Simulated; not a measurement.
Base system: MgSe in the rock salt structure (space group Fm-3m, No. 225; a = 5.450 Å).

One thing is altered: cell and atoms relaxed at a pressure of 18 GPa.

Levels (PAW): PBEsol (420 eV, no spin-orbit coupling); r2SCAN (500 eV, no spin-orbit coupling); HSE06 (420 eV, spin-orbit coupling left out).

One geometry, relaxed with PBEsol, under each level:

Notes on the quantities. hole mass: degenerate bands, along [100].

```tsv
level	band gap	lowest conduction level above the VBM at special points	electron mass	hole mass	pressure
PBEsol	2.06 eV	X 2.06 eV; U 3.13 eV; K 3.13 eV; L 3.93 eV	0.52 mₑ along k, 0.24 mₑ across (at X)	0.20, 0.62, 0.62 mₑ (at Γ)	18.00 GPa
r2SCAN	2.81 eV	X 2.81 eV; U 3.86 eV; K 3.86 eV; L 4.77 eV	0.52 mₑ along k, 0.25 mₑ across (at X)	0.23, 0.63, 0.63 mₑ (at Γ)	20.04 GPa
HSE06	?	?	–	–	–
```

Q: Give the withheld HSE06 results. Its special points are Γ, X, U and K; L is not among them.

A: 
- HSE06, band gap: 3.03 eV
- HSE06, lowest conduction level above the VBM at special points: X 3.03 eV; U 4.12 eV; K 4.12 eV; Γ 5.20 eV

Single points use the geometry relaxed with PBEsol. Their cutoffs differ, which shifts pressures a little. HSE06 was sampled on its mesh, a few special points and the semilocal edge points, so its gap is an upper bound. Load acts through the strain it causes; cell and atoms are relaxed under it. Effective masses come from finite differences of ±0.01 Å⁻¹. Along k means along the line from Γ to the band edge. No phonon test of stability was made. No other phases were tried under pressure.
